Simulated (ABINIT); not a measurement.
A self-consistent single point of Cs3Sb (I4mm, 4 atoms in the cell) with ABINIT

Level of theory: LDA (PW92), norm-conserving pseudopotentials (PseudoDojo nc-sr-04 LDA standard) (plane waves; ABINIT).

Input:

```
# Cs3Sb, PseudoDojo nc-sr-04 LDA standard
pp_dirpath "./"
pseudos "Cs.upf, Sb.upf"
acell 12.2924984401 12.2924984401 12.2924984401
rprim
        -0.0000000000    0.7071067812    0.7071067812
         0.7071067812   -0.0000000000    0.7071067812
         0.7071067812    0.7071067812   -0.0000000000
natom 4
ntypat 2
znucl 55 51
typat 1 1 1 2
xcart
        13.0381635071   13.0381635071   13.0381635071
         4.3460545024    4.3460545024    4.3460545024
         8.6921090048    8.6921090048    8.7865922296
         0.0000000000    0.0000000000    0.0000000000
ecut 84 Ry
ixc 7
occopt 3
tsmear 0.00073499
nband 28
kptopt 1
ngkpt 2 2 2
nshiftk 1
shiftk 0 0 0
nstep 60
tolvrs 1.0e-10
prtwf 0
prtden 0
prtvol 1
```

The program printed (abridged):

```
 Symmetries : space group I4 m m (#107); Bravais tI (body-center tetrag.)

 -outvars: echo values of preprocessed input variables --------
            acell      1.2292498440E+01  1.2292498440E+01  1.2292498440E+01 Bohr
             ecut      4.20000000E+01 Hartree
              ixc           7
         kptrlatt        2    0    0      0    2    0      0    0    2
          kptrlen      2.45849969E+01
            natom           4
            nband          28
            ngfft          72      72      72
             nkpt           4
            nstep          60
             nsym           8
           ntypat           2
           occopt           3
            rprim     -0.0000000000E+00  7.0710678120E-01  7.0710678120E-01
                       7.0710678120E-01 -0.0000000000E+00  7.0710678120E-01
                       7.0710678120E-01  7.0710678120E-01 -0.0000000000E+00
          spgroup         107
           tolvrs      1.00000000E-10
           tsmear      7.34990000E-04 Hartree
            typat      1  1  1  2
             xred      7.4999999999E-01  7.4999999999E-01  7.5000000001E-01
                       2.4999999999E-01  2.4999999999E-01  2.5000000001E-01
                       5.0543499999E-01  5.0543499999E-01  4.9456500001E-01
                       0.0000000000E+00  0.0000000000E+00  0.0000000000E+00
            znucl       55.00000   51.00000

== DATASET  1 ==================================================================

 Exchange-correlation functional for the present dataset will be:
  LDA: Perdew-Wang 92 LSD fit to Ceperley-Alder data - ixc=7
 Citation for XC functional:
  J.P.Perdew and Y.Wang, PRB 45, 13244 (1992)

 Real(R)+Recip(G) space primitive vectors, cartesian coordinates (Bohr,Bohr^-1):
 R(1)=  0.0000000  8.6921090  8.6921090  G(1)= -0.0575234  0.0575234  0.0575234
 R(2)=  8.6921090  0.0000000  8.6921090  G(2)=  0.0575234 -0.0575234  0.0575234
 R(3)=  8.6921090  8.6921090  0.0000000  G(3)=  0.0575234  0.0575234 -0.0575234
 Unit cell volume ucvol=  1.3134256E+03 bohr^3
 Angles (23,13,12)=  6.00000000E+01  6.00000000E+01  6.00000000E+01 degrees

 getcut: wavevector=  0.0000  0.0000  0.0000  ngfft=  72  72  72
         ecut(hartree)=     42.000   => boxcut(ratio)=   2.00772

12 -1012 3 -1 2328                            pspcod,pspxc,lmax,lloc,mmax
     nproj     2     2     2     2

12 -1012 2 -1 1418                            pspcod,pspxc,lmax,lloc,mmax
     nproj     2     2     2     0

   3.83295693E+03                                ecore*ucvol(ha*bohr**3)

_setup2: Arith. and geom. avg. npw (full set) are   17074.375   17074.307

--- !BeginCycle
solver: {iscf: 7, nstep: 60, nline: 4, wfoptalg: 0, }
tolerances: {tolvrs: 1.00E-10, }
...

     iter   Etot(hartree)      deltaE(h)  residm     vres2
 ETOT  1  -159.70061322442    -1.597E+02 6.444E-01 8.199E+01
 ETOT  2  -160.95423408248    -1.254E+00 1.194E-02 2.656E+03
 ETOT  3  -160.99478001929    -4.055E-02 3.051E-03 1.823E+03
 ETOT  4  -161.07464481856    -7.986E-02 3.523E-02 5.611E+00
 ETOT  5  -161.07322707852     1.418E-03 1.343E-03 7.268E+01
 ETOT  6  -161.07634670101    -3.120E-03 1.591E-04 3.106E+00
   [... 6 lines left out ...]
 ETOT 13  -161.07650203432    -4.603E-10 2.614E-07 9.810E-08
 ETOT 14  -161.07650203431     1.046E-11 1.405E-07 5.859E-07
 ETOT 15  -161.07650203435    -3.638E-11 1.833E-07 3.408E-08
 ETOT 16  -161.07650203435    -8.185E-12 1.412E-07 2.041E-10
 ETOT 17  -161.07650203435     2.842E-12 1.875E-07 7.784E-11

 At SCF step   17       vres2   =  7.78E-11 < tolvrs=  1.00E-10 =>converged.

 Cartesian components of stress tensor (hartree/bohr^3)
  sigma(1 1)=  4.43080663E-05  sigma(3 2)=  0.00000000E+00
  sigma(2 2)=  4.43080663E-05  sigma(3 1)=  0.00000000E+00
  sigma(3 3)=  4.43048534E-05  sigma(2 1)=  0.00000000E+00

 ----iterations are completed or convergence reached----

 reduced coordinates (array xred) for    4 atoms
       0.749999999992      0.749999999992      0.750000000008
       0.249999999992      0.249999999992      0.250000000008
       0.505434999990      0.505434999990      0.494565000010
       0.000000000000      0.000000000000      0.000000000000
 cartesian forces (eV/Angstrom) at end:
    1     -0.00000000000000     0.00000000000000     0.01929327436233
    2      0.00000000000000    -0.00000000000000     0.01929327436233
    3      0.00000000000000    -0.00000000000000    -0.00627499354189
    4      0.00000000000000    -0.00000000000000    -0.03231155518277
 frms,max,avg= 1.2341910E-02 3.2311555E-02   0.000E+00  0.000E+00 -2.180E-08 e/A
 length scales= 12.292498440100 12.292498440100 12.292498440100 bohr
              =  6.504910011129  6.504910011129  6.504910011129 angstroms
 Fermi (or HOMO) energy (hartree) =   0.16120   Average Vxc (hartree)=  -0.30860
 Eigenvalues (hartree) for nkpt=   4  k points:
 kpt#   1, nband= 28, wtk=  0.12500, kpt=  0.0000  0.0000  0.0000 (reduced coord)
  -0.83756   -0.83756   -0.83756   -0.83743   -0.83742   -0.71604   -0.68107   -0.67956
  -0.23362   -0.23362   -0.23352   -0.20221   -0.20216   -0.20216   -0.18658   -0.18656
  -0.18656   -0.11611    0.13734    0.13734    0.13736    0.16845    0.18916    0.18927
   0.26318    0.26322    0.26322    0.32920
      occupation numbers for kpt#   1
   2.00000    2.00000    2.00000    2.00000    2.00000    2.00000    2.00000    2.00000
   2.00000    2.00000    2.00000    2.00000    2.00000    2.00000    2.00000    2.00000
   2.00000    2.00000    2.00000    2.00000    2.00000    0.00010    0.00000    0.00000
   0.00000    0.00000    0.00000    0.00000
 prteigrs : prtvol=0 or 1, do not print more k-points.

--- !EnergyTerms
comment             : Components of total free energy in Hartree
kinetic             :  6.85706899614911E+01
hartree             :  3.80361753451350E+01
xc                  : -4.29464628621044E+01
Ewald energy        : -9.51784469266921E+01
psp_core            :  2.91829003294584E+00
local_psp           : -1.23577015724763E+02
non_local_psp       : -8.89973163801969E+00
internal            : -1.61076501812007E+02
'-kT*entropy'       : -2.22344397713805E-07
total_energy        : -1.61076502034352E+02
total_energy_eV     : -4.38311452768281E+03
band_energy         : -1.56723285122393E+01
...

-Cartesian components of stress tensor (GPa)         [Pressure= -1.3036E+00 GPa]
- sigma(1 1)=  1.30358810E+00  sigma(3 2)=  0.00000000E+00
- sigma(2 2)=  1.30358810E+00  sigma(3 1)=  0.00000000E+00
- sigma(3 3)=  1.30349357E+00  sigma(2 1)=  0.00000000E+00

 Calculation completed.
```

The run converged in 17 iterations.

The starting cell comes from a database of computed structures (which also holds hypothetical and non-ambient phases and stackings), without a prior relaxation at this level. Its lattice was rescaled by up to half a per cent. One atom was moved a little off its site on purpose.

Cost on one core of a shared machine: roughly 2 min.
